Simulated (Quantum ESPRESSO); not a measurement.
## Input and output of a self-consistent single point for MgTi4O8 (C2, 13 atoms in the cell) (Quantum ESPRESSO)

Method: LDA (PW92), PseudoDojo standard norm-conserving (LDA) pseudopotentials (plane waves; Quantum ESPRESSO).

Input as run:

```fortran
&control
    calculation = 'scf',
    prefix = 'mgti4o8',
    outdir = './out',
    pseudo_dir = './',
    verbosity = 'high',
    tprnfor = .true.,
    tstress = .true.,
/
&system
    ibrav = 0,
    nat = 13,
    ntyp = 3,
    ecutwfc = 85,
    occupations = 'smearing',
    smearing = 'cold',
    degauss = 0.0073499,
    nspin = 2,
    starting_magnetization(2) = 0.083,
/
&electrons
    conv_thr = 1.0d-10,
    mixing_beta = 0.2,
/
ATOMIC_SPECIES
Mg    24.3050  Mg.upf
Ti    47.8670  Ti.upf
O     15.9990  O.upf
CELL_PARAMETERS angstrom
   4.9389550000    -2.9373750000     0.0000000000
   4.9389550000     2.9373750000     0.0000000000
  -4.9300340000     0.0000000000     4.9447870000
ATOMIC_POSITIONS crystal
Mg    0.2529400000    0.7470600000    0.5000000000
Ti    0.6462700000    0.8979700000    0.4892400000
Ti    0.1020300000    0.3537300000    0.5107600000
Ti    0.4084500000    0.1578900000    0.0543800000
Ti    0.8421100000    0.5915500000    0.9456200000
O     0.6631000000    0.4514800000    0.3235900000
O     0.5485200000    0.3369000000    0.6764100000
O     0.1135400000    0.3783800000    0.1862200000
O     0.6216200000    0.8864600000    0.8137800000
O     0.1928100000    0.9279900000    0.3075400000
O     0.0720100000    0.8071900000    0.6924600000
O     0.1278500000    0.3413900000    0.7920700000
O     0.6586100000    0.8721500000    0.2079300000
K_POINTS automatic
4 4 4  0 0 0
```

Output, abridged:

```
     Message from routine setup:
     using ibrav=0 with symmetry is DISCOURAGED, use correct ibrav instead
     G-vector sticks info
     --------------------
     sticks:   dense  smooth     PW     G-vecs:    dense   smooth      PW
     Sum        2795    2795    825               102525   102525   16265

     bravais-lattice index     =            0
     lattice parameter (alat)  =      10.8592  a.u.
     unit-cell volume          =     968.2080 (a.u.)^3
     number of atoms/cell      =           13
     number of atomic types    =            3
     number of electrons       =       106.00
     number of Kohn-Sham states=           64
     kinetic-energy cutoff     =      85.0000  Ry
     charge density cutoff     =     340.0000  Ry
     scf convergence threshold =      1.0E-10
     mixing beta               =       0.2000
     number of iterations used =            8  plain     mixing
     Exchange-correlation= SLA  PW   NOGX NOGC
                           (   1   4   0   0   0   0   0)

     crystal axes: (cart. coord. in units of alat)
               a(1) = (   0.859482  -0.511165   0.000000 )
               a(2) = (   0.859482   0.511165   0.000000 )
               a(3) = (  -0.857930   0.000000   0.860497 )

     reciprocal axes: (cart. coord. in units 2 pi/alat)
               b(1) = (  0.581745 -0.978157  0.580010 )
               b(2) = (  0.581745  0.978157  0.580010 )
               b(3) = ( -0.000000  0.000000  1.162119 )

     ./Mg.upf
     Pseudo is Norm-conserving, Zval = 10.0
     Using radial grid of 1510 points,  4 beta functions with:

     ./Ti.upf
     Pseudo is Norm-conserving + core correction, Zval = 12.0
     Using radial grid of 1568 points,  6 beta functions with:

     ./O.upf
     Pseudo is Norm-conserving + core correction, Zval =  6.0
     Using radial grid of  926 points,  5 beta functions with:

     atomic species   valence    mass     pseudopotential
   [... lines left out ...]
         5        Ti     tau(   5) = (  0.8421100  0.5915500  0.9456200  )
         6        O      tau(   6) = (  0.6631000  0.4514800  0.3235900  )
         7        O      tau(   7) = (  0.5485200  0.3369000  0.6764100  )
         8        O      tau(   8) = (  0.1135400  0.3783800  0.1862200  )
         9        O      tau(   9) = (  0.6216200  0.8864600  0.8137800  )
        10        O      tau(  10) = (  0.1928100  0.9279900  0.3075400  )
        11        O      tau(  11) = (  0.0720100  0.8071900  0.6924600  )
        12        O      tau(  12) = (  0.1278500  0.3413900  0.7920700  )
        13        O      tau(  13) = (  0.6586100  0.8721500  0.2079300  )

     number of k points=    24  Marzari-Vanderbilt smearing, width (Ry)=  0.0073
                       cart. coord. in units 2pi/alat
        k(    1) = (   0.0000000   0.0000000   0.0000000), wk =   0.0156250
        k(    2) = (   0.0000000   0.0000000   0.2905297), wk =   0.0312500
        k(    3) = (   0.0000000   0.0000000  -0.5810593), wk =   0.0156250
   [... 21 lines left out ...]

     Dense  grid:   102525 G-vectors     FFT dimensions: (  64,  64,  80)

     Initial potential from superposition of free atoms

     starting charge     105.9939, renormalised to     106.0000
     Self-consistent Calculation

     iteration #  1     ecut=    85.00 Ry     beta= 0.20
     Davidson diagonalization with overlap

---- Real-time Memory Report at c_bands before calling an iterative solver
           775 MiB given to the printing process from OS
           742 MiB allocation reported by mallinfo(arena+hblkhd)
------------------
     ethr =  1.00E-02,  avg # of iterations =  2.0

     total energy              =    -858.65057394 Ry
     estimated scf accuracy    <       4.55974132 Ry

     total magnetization       =     1.96 Bohr mag/cell
     absolute magnetization    =     2.10 Bohr mag/cell

     iteration #  2     ecut=    85.00 Ry     beta= 0.20
     Davidson diagonalization with overlap

---- Real-time Memory Report at c_bands before calling an iterative solver
           823 MiB given to the printing process from OS
           805 MiB allocation reported by mallinfo(arena+hblkhd)
------------------
     ethr =  4.30E-03,  avg # of iterations =  2.0

     total energy              =    -858.69753287 Ry
   [... lines left out ...]

---- Real-time Memory Report at c_bands before calling an iterative solver
           872 MiB given to the printing process from OS
           855 MiB allocation reported by mallinfo(arena+hblkhd)
------------------
     ethr =  1.89E-13,  avg # of iterations =  1.9

     Magnetic moment per site  (integrated on atomic sphere of radius R)
     atom   1 (R=0.140)  charge=  8.0869  magn=  0.0011
     atom   2 (R=0.138)  charge=  8.4533  magn=  0.2732
     atom   3 (R=0.138)  charge=  8.4533  magn=  0.2732
     atom   4 (R=0.138)  charge=  8.4542  magn=  0.2753
     atom   5 (R=0.138)  charge=  8.4542  magn=  0.2753
     atom   6 (R=0.138)  charge=  5.3094  magn= -0.0133
     atom   7 (R=0.138)  charge=  5.3094  magn= -0.0133
     atom   8 (R=0.138)  charge=  5.3141  magn= -0.0044
     atom   9 (R=0.138)  charge=  5.3141  magn= -0.0044
     atom  10 (R=0.138)  charge=  5.3136  magn= -0.0046
     atom  11 (R=0.138)  charge=  5.3136  magn= -0.0046
     atom  12 (R=0.138)  charge=  5.3102  magn= -0.0132
     atom  13 (R=0.138)  charge=  5.3102  magn= -0.0132
     End of self-consistent calculation

 ------ SPIN UP ------------

          k = 0.0000 0.0000 0.0000 ( 12773 PWs)   bands (ev):

   -64.0563 -47.5822 -47.5703 -47.5402 -47.5386 -31.5644 -31.5229 -31.5217
   -24.4251 -24.4236 -24.2351 -24.2329 -24.1980 -24.1912 -24.0980 -24.0975
   -24.0557 -24.0382 -24.0229 -24.0211  -9.4381  -8.4339  -8.2544  -8.1926
    -8.0910  -8.0759  -7.8438  -7.8309   2.7872   3.0257   3.6607   3.6667
     3.6833   3.7152   3.8500   4.6325   4.6423   5.1797   5.1879   5.2421
     5.2625   5.4015   5.5504   6.3829   6.4408   6.5493   6.5566   7.0291
     7.1588   7.1704   7.1821   7.5897  10.1880  10.3744  10.7532  10.7659
    10.9888  11.1694  11.1816  11.3157  11.5966  11.8623  11.8779  12.2597

     occupation numbers
     1.0000   1.0000   1.0000   1.0000   1.0000   1.0000   1.0000   1.0000
     1.0000   1.0000   1.0000   1.0000   1.0000   1.0000   1.0000   1.0000
     1.0000   1.0000   1.0000   1.0000   1.0000   1.0000   1.0000   1.0000
     1.0000   1.0000   1.0000   1.0000   1.0000   1.0000   1.0000   1.0000
     1.0000   1.0000   1.0000   1.0000   1.0000   1.0000   1.0000   1.0000
     1.0000   1.0000   1.0000   1.0000   1.0000   1.0000   1.0000   1.0000
     1.0000   1.0000   1.0000   1.0000   1.0000   1.0010   0.0806   0.0545
     0.0000   0.0000   0.0000   0.0000   0.0000   0.0000   0.0000   0.0000

          k = 0.0000 0.0000 0.2905 ( 12793 PWs)   bands (ev):

   -64.0563 -47.5805 -47.5721 -47.5401 -47.5386 -31.5644 -31.5228 -31.5215
   -24.4279 -24.4256 -24.2287 -24.2265 -24.1963 -24.1899 -24.1052 -24.1041
   -24.0521 -24.0373 -24.0252 -24.0221  -9.2782  -8.5160  -8.3192  -8.2698
    -8.1013  -8.0538  -7.8444  -7.8178   3.0086   3.2410   3.4182   3.5059
     3.8367   4.1469   4.2006   4.6685   4.8124   4.9272   5.0272   5.1532
     5.2250   5.5636   5.6488   6.1643   6.2488   6.3783   6.5417   6.6583
     6.8865   6.9650   7.0575   7.4034  10.3473  10.4102  10.5595  10.6626
    11.1137  11.2998  11.3797  11.6081  11.7546  11.8126  11.8512  12.2929

     occupation numbers
     1.0000   1.0000   1.0000   1.0000   1.0000   1.0000   1.0000   1.0000
   [... lines left out ...]
     the Fermi energy is    10.6841 ev
!    total energy              =    -858.97550548 Ry
     total magnetization       =     1.60 Bohr mag/cell
     absolute magnetization    =     1.78 Bohr mag/cell
   [... lines left out ...]

     atom    1 type  1   force =     0.00000000   -0.00034213    0.00000000
     atom    2 type  2   force =     0.00322268   -0.00267558   -0.00375140
     atom    3 type  2   force =    -0.00322268   -0.00267558    0.00375140
     atom    4 type  2   force =     0.00339209    0.00236709    0.00216251
     atom    5 type  2   force =    -0.00339209    0.00236709   -0.00216251
     atom    6 type  3   force =     0.00029047   -0.00265643    0.00138068
     atom    7 type  3   force =    -0.00029047   -0.00265643   -0.00138068
     atom    8 type  3   force =     0.01620858   -0.00094095   -0.00170787
     atom    9 type  3   force =    -0.01620858   -0.00094095    0.00170787
     atom   10 type  3   force =     0.00136168    0.00100218    0.01612622
     atom   11 type  3   force =    -0.00136168    0.00100218   -0.01612622
     atom   12 type  3   force =    -0.00129945    0.00307475    0.00074478
     atom   13 type  3   force =     0.00129945    0.00307475   -0.00074478

     Total force =     0.034746     Total SCF correction =     0.000006

          total   stress  (Ry/bohr**3)                   (kbar)     P=     -127.87
  -0.00081071   0.00000000   0.00000291         -119.26        0.00        0.43
   0.00000000  -0.00099093   0.00000000            0.00     -145.77        0.00
   0.00000291   0.00000000  -0.00080612            0.43        0.00     -118.58

   JOB DONE.
```

The run converged in 26 iterations.

The starting cell comes from a database of computed structures (which also holds hypothetical and non-ambient phases and stackings), without a prior relaxation at this level. The magnetic order is the one reached from the typed start; others were not searched systematically. With a pressure of about -13 GPa the cell is away from its equilibrium volume at this level.

Cost on one core of a shared machine: roughly 60 min.
